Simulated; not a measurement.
Starting geometry of a relaxation of a model of amorphous Si$_{30}$C$_{12}$N$_{24}$, as a machine-learned potential (CHGNet) and a short ab initio anneal left it, thermal displacements included (the thermostat lags, so the frame can be far hotter than the set 300 K). It is a model cell: composition and starting density were chosen by hand, and all elements were melted together.

```
CELL_PARAMETERS angstrom
      9.69440     0.00000     0.00000
      0.00000     9.69440     0.00000
      0.00000     0.00000     9.69440
ATOMIC_POSITIONS crystal
  Si 0.22639 0.94220 0.10238
  Si 0.90164 0.61100 0.26842
  Si 0.11411 0.19966 0.35773
  Si 0.26758 0.90784 0.38249
  Si 0.63163 0.74213 0.37316
  Si 0.40504 0.74129 0.61441
  Si 0.64137 0.45986 0.79762
  Si 0.62454 0.76259 0.13235
  Si 0.54772 0.30884 0.19808
  Si 0.34546 0.96335 0.82090
  Si 0.52078 0.53099 0.52333
  Si 0.44863 0.04676 0.59094
  Si 0.47328 0.00175 0.09447
  Si 0.10553 0.29013 0.67305
  Si 0.60089 0.17226 0.96277
  Si 0.85860 0.84833 0.41158
  Si 0.19146 0.64938 0.17456
  Si 0.75501 0.98790 0.16259
  Si 0.61196 0.00106 0.39853
  Si 0.30973 0.43493 0.43248
  Si 0.28046 0.71540 0.89917
  Si 0.98961 0.87477 0.92719
  Si 0.78421 0.61996 0.99401
  Si 0.80801 0.39048 0.21899
  Si 0.86874 0.30871 0.91477
  Si 0.15033 0.65452 0.47404
  Si 0.45958 0.49619 0.04686
  Si 0.02457 0.02505 0.20994
  Si 0.70386 0.27201 0.60257
  Si 0.88192 0.64940 0.73641
  C  0.29234 0.27338 0.33405
  C  0.99995 0.50909 0.69975
  C  0.89594 0.80356 0.64050
  C  0.29526 0.09595 0.69753
  C  0.00811 0.66132 0.11006
  C  0.69165 0.25714 0.82944
  C  0.65326 0.53676 0.38503
  C  0.11922 0.52805 0.62013
  C  0.18509 0.88051 0.93353
  C  0.90190 0.03375 0.98976
  C  0.61483 0.11830 0.14603
  C  0.98004 0.23987 0.50773
  N  0.59137 0.39924 0.61619
  N  0.20373 0.42128 0.58888
  N  0.80075 0.44651 0.03293
  N  0.36817 0.27870 0.23079
  N  0.30208 0.60337 0.04233
  N  0.25215 0.81302 0.22882
  N  0.99848 0.38463 0.77402
  N  0.86083 0.27787 0.51437
  N  0.23886 0.54150 0.32185
  N  0.43165 0.95904 0.41035
  N  0.92956 0.14679 0.91517
  N  0.93849 0.70903 0.99179
  N  0.62707 0.46093 0.28271
  N  0.18279 0.15590 0.73960
  N  0.45272 0.06656 0.93828
  N  0.98510 0.67697 0.41994
  N  0.51469 0.50380 0.89464
  N  0.60305 0.12411 0.53257
  N  0.46971 0.89001 0.69988
  N  0.73591 0.61992 0.82010
  N  0.12556 0.00610 0.36858
  N  0.26486 0.77475 0.49536
  N  0.88161 0.95128 0.26434
  N  0.93832 0.85589 0.75361
```

These are PBE, scalar-relativistic without spin-orbit coupling (plane waves to 420 eV, PAW) values and carry that method's errors. Sampling: the zone centre alone; Fermi-Dirac width 0.02 eV; no spin polarisation. The cell may change its shape at fixed volume.

Cut-offs for bonds: Si-Si 2.60 Å, Si-C 2.19 Å, Si-N 2.12 Å, C-C 1.78 Å, C-N 1.66 Å, N-N 1.70 Å. Two cations that share two anions don't count as bonded, nor two that share one unless they lie closer than Si-Si 2.38 Å, Si-C 2.00 Å, C-C 1.63 Å.

Task: What does the relaxation do?

Result: The energy falls by 260 meV/atom in 37 steps, and the largest force component goes from 4.56 to 0.014 eV/Å. The run converged. Stress components of up to 2.3 GPa stay. Mean coordination at one set of cut-offs (metal atoms count anions alone where O, N, F or Cl are present): Si 3.57 to 3.80, C 3.00 to 3.25, N 2.79 to 2.88. A later run seeded with moments lost them.

Task: Which 12 atoms move most, and how (Å, apart from the cell's own change and a common shift)?

Result: 
```
atom     dx     dy     dz
----  -----  -----  -----
N46    0.60  -0.73   0.82
Si28   0.19  -1.01   0.23
Si19  -0.50   0.71  -0.27
Si27  -0.42  -0.68  -0.34
C39    0.64  -0.40   0.01
Si21   0.35  -0.66  -0.11
C41    0.10   0.53  -0.44
N47   -0.33  -0.59  -0.08
N53   -0.05   0.33   0.55
C35    0.10   0.58   0.23
Si5    0.38   0.01  -0.47
Si15  -0.31   0.38  -0.35
```
